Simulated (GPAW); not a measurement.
## GPAW run on P (P1, 4 atoms in the cell): self-consistent single point

Method of the run: PBE, GPAW PAW datasets PBE (gpaw-data 1.0.1) (plane waves; GPAW).

The input file:

```python
from ase import Atoms
from ase.units import GPa
from gpaw import GPAW, PW, FermiDirac

atoms = Atoms(['P', 'P', 'P', 'P'],
              cell=[[1.655000, -5.240000, 0.000000],
                    [1.655000, 5.240000, 0.000000],
                    [0.000000, 0.000000, 4.380000]],
              scaled_positions=[[0.098985, 0.898672, 0.917837],
                                [0.396158, 0.601327, 0.411179],
                                [0.594729, 0.389857, 0.585119],
                                [0.910128, 0.110144, 0.085866]],
              pbc=True)

calc = GPAW(mode=PW(600),
            xc='PBE',
            kpts={'size': (5, 5, 4), 'gamma': True},
            occupations=FermiDirac(0.02),
            nbands=-6,
            convergence={'forces': 0.001, 'bands': -4},
            symmetry={'symmorphic': False, 'tolerance': 0.0005},
            maxiter=120)

atoms.calc = calc

energy = atoms.get_potential_energy()
print('Energy (eV):', round(energy, 6))
forces = atoms.get_forces()
print('Forces (eV/Ang):')
print(forces.round(5))
stress = atoms.get_stress()
print('Stress (GPa, Voigt):', (stress / GPa).round(4))
```

Output, abridged:

```
Input parameters:
  convergence: {bands: -4,
                forces: 0.001}
  kpts: {gamma: True,
         size: (5, 5, 4)}
  maxiter: 120
  mode: {ecut: 600.0,
         name: pw}
  nbands: -6
  occupations: {fixmagmom: False,
                name: fermi-dirac,
                width: 0.02}
  symmetry: {symmorphic: False,
             tolerance: 0.0005}
  xc: PBE

species:
  P:
    name: Phosphorus
    Z: 15.0
    valence: 5
    core: 10
    charge: 0.0
    file: P.PBE.gz

    # Using partial waves for P as LCAO basis

Reference energy: -37211.654635  # eV

Spin-paired calculation

Convergence criteria:
 Maximum [total energy] change in last 3 cyles: 0.0005 eV / valence electron
 Maximum integral of absolute [dens]ity change: 0.0001 electrons / valence electron
 Maximum integral of absolute [eigenst]ate change: 4e-08 eV^2 / valence electron
 Maximum change in the atomic [forces] across last 2 cycles: 0.001 eV/Ang OR
Maximum error relative to the maximum force is below inf
 Maximum number of scf [iter]ations: 120

Symmetries present (total): 1
Symmetries with fractional translations: 0
100 k-points: 5 x 5 x 4 Monkhorst-Pack grid + [0.000000,0.000000,1/8]
51 k-points in the irreducible part of the Brillouin zone
       k-points in crystal coordinates                weights
   0:     0.00000000    0.00000000    0.00000000          1/100
   1:     0.00000000    0.00000000    0.25000000          2/100
   2:     0.00000000    0.00000000    0.50000000          1/100
   [... 7 lines left out ...]
          ...
  50:     0.40000000    0.40000000    0.50000000          2/100

Wave functions: Plane wave expansion
  Cutoff energy: 600.000 eV
  Number of coefficients (min, max): 2503, 2570
  Pulay-stress correction: 0.000000 eV/Ang^3 (de/decut=0.000000)

Occupation numbers: Fermi-Dirac:
  width: 0.0200  # eV

Eigensolver

Densities:
  Coarse grid: 32*32*25 grid
  Fine grid: 64*64*50 grid
  Total Charge: 0.000000

Density mixing:
  Method: separate
  Backend: pulay
  Linear mixing parameter: 0.05
  old densities: 5
  Damping of long wavelength oscillations: 50

Hamiltonian:
  XC and Coulomb potentials evaluated on a 64*64*50 grid
  External potential:
    NoExternalPotential

XC parameters: PBE with 2 nearest neighbor stencil

Number of atoms: 4
Number of atomic orbitals: 16
Number of bands in calculation: 16
Number of valence electrons: 20
Bands to converge: 12

Density initialized from atomic densities
  16 bands from LCAO basis set

Atomic positions and initial magnetic moments

Positions:
   0 P      1.651122    4.190360    4.020126    ( 0.0000,  0.0000,  0.0000)
   1 P      1.650838    1.075086    1.800964    ( 0.0000,  0.0000,  0.0000)
   2 P      1.629490   -1.073529    2.562821    ( 0.0000,  0.0000,  0.0000)
   3 P      1.688550   -4.191916    0.376093    ( 0.0000,  0.0000,  0.0000)

Unit cell:
           periodic     x           y           z      points  spacing
  1. axis:    yes    1.655000   -5.240000    0.000000    32     0.0986
  2. axis:    yes    1.655000    5.240000    0.000000    32     0.0986
  3. axis:    yes    0.000000    0.000000    4.380000    25     0.1752

  Lengths:   5.495146   5.495146   4.380000
  Angles:   90.000000  90.000000 144.943630

Effective grid spacing dv^(1/3) = 0.1437

     iter     time        total  log10-change:
                         energy   eigst   dens  force
iter:   1 --:--:--   -21.235353   +0.50
iter:   2 --:--:--   -21.306993   -0.85  -0.99
iter:   3 --:--:--   -21.259321   -1.72  -1.01
iter:   4 --:--:--   -21.221117   -1.98  -1.13
iter:   5 --:--:--   -21.215671   -2.91  -1.87
iter:   6 --:--:--   -21.214429c  -3.75  -2.10
iter:   7 --:--:--   -21.214875c  -3.59  -2.23
iter:   8 --:--:--   -21.213270c  -3.58  -2.28
iter:   9 --:--:--   -21.213064c  -4.86  -2.72
iter:  10 --:--:--   -21.212992c  -4.76  -2.93
iter:  11 --:--:--   -21.212985c  -6.71  -3.40
iter:  12 --:--:--   -21.212982c  -6.28  -3.57
iter:  13 --:--:--   -21.212983c  -6.76  -3.74
iter:  14 --:--:--   -21.212982c  -7.50c -3.82
iter:  15 --:--:--   -21.212983c  -6.71  -3.90
iter:  16 --:--:--   -21.212982c  -7.27  -3.92
iter:  17 --:--:--   -21.212982c  -8.50c -4.12c
iter:  18 --:--:--   -21.212982c  -8.49c -4.17c -2.65
iter:  19 --:--:--   -21.212982c  -8.47c -4.27c -2.85
iter:  20 --:--:--   -21.212982c  -8.82c -4.33c -2.76
iter:  21 --:--:--   -21.212982c  -8.79c -4.41c -2.84
iter:  22 --:--:--   -21.212982c  -8.01c -4.48c -2.68
iter:  23 --:--:--   -21.212982c  -9.35c -4.83c -3.71c

Converged after 23 iterations.

Dipole moment: (-0.090257, 0.109313, 0.027684) |e|*Ang

Energy contributions relative to reference atoms: (reference = -37211.654635)

Kinetic:        +27.646490
Potential:      -25.547582
External:        +0.000000
XC:             -23.210232
Entropy (-ST):   -0.000114
Local:           -0.101602
SIC:             +0.000000
--------------------------
Free energy:    -21.213039
Extrapolated:   -21.212982

Showing only first 2 kpts
 Kpt  Band  Eigenvalues  Occupancy
  0     8      3.88317    2.00000
  0     9      5.37539    2.00000
  0    10      7.23699    0.00000
  0    11      7.58301    0.00000

  1     8      3.78486    2.00000
  1     9      5.54215    2.00000
  1    10      7.75739    0.00000
  1    11      7.98274    0.00000

Fermi level: 6.90863

Gap: 0.173 eV
Transition (v -> c):
  (s=0, k=32, n=9, [0.40, -0.40, 0.00]) -> (s=0, k=32, n=10, [0.40, -0.40, 0.00])
No difference between direct/indirect transitions
Energy (eV): -21.212982

Forces in eV/Ang:
  0 P    -0.18595   -0.32534    0.34976
  1 P     0.41012   -0.16111    0.83888
  2 P     0.30430    0.16437   -0.40497
  3 P    -0.52848    0.32245   -0.78364

Stress tensor:
    -0.029507     0.003133    -0.003654
     0.003133    -0.015915    -0.002322
    -0.003654    -0.002322    -0.029702
Stress (GPa, Voigt): [-4.7275 -2.5499 -4.7588 -0.372  -0.5854  0.5019]
```

The run converged in 23 iterations. GPAW prints stress with tension positive.

The starting cell has typed, rounded lattice constants, without a prior relaxation at this level. Its atoms were displaced at random from the sites of space group no. 64. With a pressure of about 4 GPa the cell is away from its equilibrium volume at this level. Another mesh or the band path of this cell gives a smaller gap, so this value is not converged in the mesh.

Cost on one core of a shared machine: roughly 70 s.
